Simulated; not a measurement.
This input is the reference run, RuSi (space group P2_13, No. 198), computed with PBE/PAW, spin-orbit coupling left out:

Input:
```yaml
crystal:
  lattice:
    - [4.7359126047, 0, 0]
    - [0, 4.7359126047, 0]
    - [0, 0, 4.7359126047]
  atoms:
    - { symbol: Ru, position: [0.1292123429, 0.1292123429, 0.1292123429] }
    - { symbol: Ru, position: [0.6292123429, 0.3707876571, 0.8707876571] }
    - { symbol: Ru, position: [0.8707876571, 0.6292123429, 0.3707876571] }
    - { symbol: Ru, position: [0.3707876571, 0.8707876571, 0.6292123429] }
    - { symbol: Si, position: [0.8376128964, 0.8376128964, 0.8376128964] }
    - { symbol: Si, position: [0.3376128964, 0.6623871036, 0.1623871036] }
    - { symbol: Si, position: [0.1623871036, 0.3376128964, 0.6623871036] }
    - { symbol: Si, position: [0.6623871036, 0.1623871036, 0.3376128964] }
basis: { ecutwfc: 420, ecutrho_ratio: 4, xc_grid: 2, fft_grid_basis: typed }
kpoints: { mp_grid: { grid: [10, 10, 10] } }
hamiltonian:
  xc: pbe
  dispersion: none
  pseudopotentials: { kind: paw }
scf: { occupations: { method: fermi_dirac, width: 0.05 }, convergence: { dr2_threshold: 0.0000000008 } }
output: { forces: true, stress: true }
checkpoint: { write: state.ck, write_every: 1000 }
```

Write the input for this change: uniaxial stress, 8 GPa compression along x; all other stress components relax to zero.


Input:
```yaml
crystal:
  lattice:
    - [4.7359126047, 0, 0]
    - [0, 4.7359126047, 0]
    - [0, 0, 4.7359126047]
  atoms:
    - { symbol: Ru, position: [0.1292123429, 0.1292123429, 0.1292123429] }
    - { symbol: Ru, position: [0.6292123429, 0.3707876571, 0.8707876571] }
    - { symbol: Ru, position: [0.8707876571, 0.6292123429, 0.3707876571] }
    - { symbol: Ru, position: [0.3707876571, 0.8707876571, 0.6292123429] }
    - { symbol: Si, position: [0.8376128964, 0.8376128964, 0.8376128964] }
    - { symbol: Si, position: [0.3376128964, 0.6623871036, 0.1623871036] }
    - { symbol: Si, position: [0.1623871036, 0.3376128964, 0.6623871036] }
    - { symbol: Si, position: [0.6623871036, 0.1623871036, 0.3376128964] }
basis: { ecutwfc: 420, ecutrho_ratio: 4, xc_grid: 2, fft_grid_basis: typed }
kpoints: { mp_grid: { grid: [10, 10, 10] } }
hamiltonian:
  xc: pbe
  dispersion: none
  pseudopotentials: { kind: paw }
scf: { occupations: { method: fermi_dirac, width: 0.05 } }
relax: { f_tol: 0.005, max_steps: 50, cell: { stress_tol: 0.01, sigma_target: [8, 0, 0, 0, 0, 0] } }
output: { forces: true, stress: true }
checkpoint: { write: state.ck, write_every: 1000 }
```
This is the input that was run.

Load acts through the strain it causes; cell and atoms are relaxed under it. sigma_target is in GPa, compression positive, in the order xx, yy, zz, yz, xz, xy. Stability under load was not tested beyond the relaxation. The final runs are not spin-polarised.
